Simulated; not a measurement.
Antifluorite Na₂S

Level of theory: PBE0 (plane waves, PAW).

Run with plane-wave cutoff 460 eV, 8×8×8 k mesh, Fermi–Dirac smearing 0.01 eV, scalar-relativistic PAW data made under PBE.

Cell: measured lattice: a = 6.526 Å, b = 6.526 Å, c = 6.526 Å, α = 90.00°, β = 90.00°, γ = 90.00°.

| Quantity | Result |
|---|---|
| band gap | 4.17 eV (on the SCF k mesh) (direct) |

Note: cell and atoms aren't relaxed at this level.

Computed values are for the static lattice.

It cost around 2.5 core-minutes (rough) of CPU time.
